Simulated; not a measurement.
Functionals compared on N on the 1x1 (111) surface of fcc Ag, one in a 2x2 cell, started at the site 'bridge Ag-Ag (span 2.9 Å)', in the program (plane waves, PAW). The structure was relaxed with PBE; the other rows are single points on it, each with its references at the same level. Cutoff 420 eV (500 eV for r2SCAN).

Set-up: 17 atoms, 7.1 Å thick at the start under the adsorbate (thin: gaps and levels are the slab's own); mesh 6x6x1; 0.1 eV smearing; dipole correction on; 8 atoms held, the rest relaxed; symmetry of the start imposed; spin-polarised, no spin-orbit, no U, no dispersion correction. The starting moment vanished. At the end it is bonded to 3 Ag. In PBE it is, or lies within 0.03 eV of, the lowest of the starts that converged. These notes are the PBE run's. r2SCAN: The program's check for a lower electronic state was not made. Adsorption energies are against ½ N2(g). A negative adsorption energy means that the adsorbate is more stable on the surface than in its reference.

```csv
functional,adsorption energy (eV),work function of the top face (eV),change of the work function (eV),magnetic moment of the cell (μB),rough cost of the single point
PBE,3.03,5.55,1.10,0.00,–
RPBE,3.30,5.37,1.13,0.00,about 7 core-minutes (a rough figure)
r2SCAN,3.01,5.61,1.21,0.02,roughly 28 core-minutes
```

The program is an electronic-structure code.
